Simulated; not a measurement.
A set of cells, compared by their density of states at the Fermi level.

Cell A: Zn (hcp, P6₃/mmc), 2 atoms in the cell, k-point mesh 30×30×12 on the run's own vectors.
```
Zn
1.0
    2.64650     0.00000     0.00000
   -1.32325     2.29194     0.00000
    0.00000     0.00000     5.02634
Zn
2
Cartesian
  0.00000   1.52796   3.76976
  1.32325   0.76398   1.25659
```

Cell B: Mo (bcc, Im-3m), 1 atom in the cell; spin state with PBE: run without spin, k-point mesh 26×26×26 on the run's own vectors.
```yaml
crystal:
  lattice:
    - [-1.58054, 1.58054, 1.58054]
    - [1.58054, -1.58054, 1.58054]
    - [1.58054, 1.58054, -1.58054]
  atoms:
    - { symbol: Mo, position: [0.00000, 0.00000, 0.00000] }
```

Cell C: Ga (Cmce), 4 atoms in the cell, k-point mesh 16×16×14 on the run's own vectors.
```
CELL_PARAMETERS angstrom
      2.29657    -3.86786     0.00000
      2.29657     3.86786     0.00000
      0.00000     0.00000     4.57650
ATOMIC_POSITIONS crystal
  Ga 0.15623 0.84377 0.91688
  Ga 0.84377 0.15623 0.08312
  Ga 0.34377 0.65623 0.41688
  Ga 0.65623 0.34377 0.58312
```

Cell D: V (bcc, Im-3m), 1 atom in the cell; spin state with PBE: no moments, k-point mesh 28×28×28 on the run's own vectors.
```cif
data_V2
_chemical_formula_sum 'V2'
_space_group_name_H-M_alt 'Im-3m'
_space_group_IT_number 229
_space_group_name_Hall '-I 4 2 3'
_cell_length_a 2.99906
_cell_length_b 2.99906
_cell_length_c 2.99906
_cell_angle_alpha 90.000
_cell_angle_beta 90.000
_cell_angle_gamma 90.000
loop_
_atom_site_label
_atom_site_type_symbol
_atom_site_symmetry_multiplicity
_atom_site_Wyckoff_symbol
_atom_site_fract_x
_atom_site_fract_y
_atom_site_fract_z
_atom_site_occupancy
V1 V 2 a 0.00000 0.00000 0.00000 1
```
(The calculation used a cell of 1 atom; values per cell refer to that cell.)

Cell E: Pb (fcc, Fm-3m), 1 atom in the cell, k-point mesh 20×20×20 on the run's own vectors.
Space group Fm-3m (No. 225); a = 5.0422 Å, b = 5.0422 Å, c = 5.0422 Å, α = 90.00°, β = 90.00°, γ = 90.00°

```csv
atom,site,symmetry,x,y,z
Pb,4a,m-3m,0.0000,0.0000,0.0000
```
(The calculation used a cell of 1 atom; values per cell refer to that cell.)

Cell F: Nb (bcc, Im-3m), 1 atom in the cell; spin state with PBE: run without spin, k-point mesh 26×26×26 on the run's own vectors.
```yaml
crystal:
  lattice:
    - [-1.65568, 1.65568, 1.65568]
    - [1.65568, -1.65568, 1.65568]
    - [1.65568, 1.65568, -1.65568]
  atoms:
    - { symbol: Nb, position: [0.00000, 0.00000, 0.00000] }
```

Computed with an electronic-structure code (plane waves, PAW), its PAW set soft_1, cutoff 420 eV, 500 eV for r2SCAN. The structures are at rest with PBE; other levels are single points on them. Neutral cells; Fermi-Dirac smearing of at most 0.10 eV in the solids, energies taken to zero width. The lattices are those relaxed with PBE, so at other levels the solids can be strained, which adds to the spread. The runs are scalar-relativistic, without spin-orbit coupling. A dispersion term ran beside these levels; it doesn't touch the electrons. Both spins, broadened by a Gaussian of 0.2 eV on the run's mesh.

Predict the density of states at the Fermi level (states/eV per atom) of each cell with PBE.


```
cell   PBE
----  ----
A     0.21
B     0.64
C     0.23
D      1.7
E     0.52
F      1.5
```

With PBE the value is lowest for A and highest for D.

And at the other levels?


```json
[
 {"system": "A", "r2SCAN": "0.19"},
 {"system": "B", "r2SCAN": "0.57"},
 {"system": "C", "r2SCAN": "0.20"},
 {"system": "D", "r2SCAN": "1.7"},
 {"system": "E", "r2SCAN": "0.50"},
 {"system": "F", "r2SCAN": "1.4"}
]
```

With r2SCAN the value is lowest for A and highest for D.

The program is a first-principles code.
